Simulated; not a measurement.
Ca: response to strain

The parent structure is Ca in the fcc (Cu type) structure (space group Fm-3m, No. 225; a = 5.5265 Å; relaxed with 0.1 eV smearing).

Strains are applied to the cell and any free atomic positions relax.

Level of theory: plane-wave PAW DFT at the PBE level (unnamed code 420 eV), no SOC.

Notes on the quantities. energy relative to the base: free energy F.

```csv
variant,volume per atom,pressure,energy relative to the base
base,42.20 Å³,0.0 GPa,0 meV/atom
isotropic strain −3.00 %,38.51 Å³,1.9 GPa,+20 meV/atom
isotropic strain −2.00 %,39.72 Å³,1.2 GPa,[?]
isotropic strain −1.00 %,40.94 Å³,0.6 GPa,+2.2 meV/atom
isotropic strain −0.50 %,41.57 Å³,0.3 GPa,+0.6 meV/atom
isotropic strain +0.50 %,42.83 Å³,-0.2 GPa,+0.5 meV/atom
isotropic strain +1.00 %,43.48 Å³,-0.5 GPa,+2.0 meV/atom
isotropic strain +2.00 %,44.78 Å³,-0.9 GPa,+7.8 meV/atom
isotropic strain +2.50 %,45.44 Å³,[?],+12 meV/atom
isotropic strain +3.00 %,46.11 Å³,-1.3 GPa,+17 meV/atom
```

Some entries are withheld; estimate them.


- isotropic strain −2.00 %, energy relative to the base: +8.8 meV/atom
- isotropic strain +2.50 %, pressure: -1.1 GPa

Stability against distortions was not tested.
